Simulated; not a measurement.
Band structure of HgI (I4/mmm, 4 atoms in the cell).

```
CELL_PARAMETERS angstrom
     -2.53522     2.53522     5.88584
      2.53522    -2.53522     5.88584
      2.53522     2.53522    -5.88584
ATOMIC_POSITIONS crystal
  Hg 0.88844 0.88844 0.00000
  Hg 0.11156 0.11156 0.00000
  I  0.65442 0.65442 0.00000
  I  0.34558 0.34558 0.00000
```

Method: LDA (PW92), default PAW files made with PBE (plane waves).

Settings: basis.ecutwfc = 420 eV; kpoints.mp_grid.grid = 5 5 5; hamiltonian.xc = lda; hamiltonian.pseudopotentials = {kind: paw} (the program's default PAW files); scf.occupations.method = fermi_dirac; scf.occupations.width = 0.02 eV; kpoints.band_path.npoints = 8.

The starting cell comes from a database of computed structures (which also holds hypothetical and non-ambient phases and stackings), without a prior relaxation at this level. Spin-orbit coupling is off.

Task: Predict the gap along the standard path and the places of the band edges.

Result: The gap along the path is 1.51 eV, from a point between Z and S1 to a point between Γ and Z; the smallest direct gap on it is 1.87 eV.

Levels in eV from the top of the valence band on the path, bands 34 to 41:
| point | 34 | 35 | 36 | 37 | 38 | 39 | 40 | 41 |
|---|---|---|---|---|---|---|---|---|
| Γ | -1.22 | -1.22 | -0.67 | -0.67 | 3.07 | 4.76 | 4.76 | 5.96 |
| X | -1.89 | -1.60 | -1.16 | -0.56 | 2.83 | 4.25 | 5.41 | 5.83 |
| Y | -1.58 | -1.49 | -0.82 | -0.54 | 2.82 | 3.81 | 5.43 | 5.86 |
| S | -1.03 | -0.43 | -0.36 | -0.02 | 3.08 | 3.46 | 4.41 | 4.82 |
| Z | -1.73 | -0.78 | -0.27 | -0.27 | 2.39 | 4.66 | 5.41 | 6.19 |
| S1 | -1.03 | -0.43 | -0.36 | -0.02 | 3.08 | 3.46 | 4.41 | 4.82 |
| N | -0.74 | -0.58 | -0.56 | -0.13 | 2.19 | 3.16 | 4.18 | 4.73 |
| P | -2.26 | -0.81 | -0.81 | -0.43 | 1.60 | 4.68 | 4.68 | 7.19 |
| Y1 | -1.58 | -1.49 | -0.82 | -0.54 | 2.82 | 3.81 | 5.43 | 5.86 |

Keys are those of the program.
